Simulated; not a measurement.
**Hg (R-3m, No. 166, 1 atom in the cell)**

All values below come from RPBE (plane waves, PAW).

Numerical settings: plane-wave cutoff 520 eV, 20×20×20 k mesh, Fermi–Dirac smearing 0.05 eV, scalar-relativistic PAW data made under PBE.

Cell (relaxed at this level):

Space group R-3m, hexagonal axes (No. 166); a = 5.5224 Å, b = 5.5224 Å, c = 12.2984 Å, α = 90.00°, β = 90.00°, γ = 120.00°

```tsv
atom	site	symmetry	x	y	z
Hg	3a	-3m	0.0000	0.0000	0.0000
```
(The calculation used a cell of 1 atom; values per cell refer to that cell.)

```json
{
 "bulk modulus B0": "0.30 GPa",
 "band_gap": "4.20 eV (on the SCF k mesh)",
 "Γ–Γ gap": "8.18 eV"
}
```

Note: the relaxation could not lower the start's symmetry, so the cell can be a saddle point above a distorted one; the bulk modulus comes from volumes at which shape and atoms were relaxed.

Spin–orbit coupling is not included; with these elements it can move the gap by several tenths of an eV or more.

Static lattice: no zero-point or thermal effects.
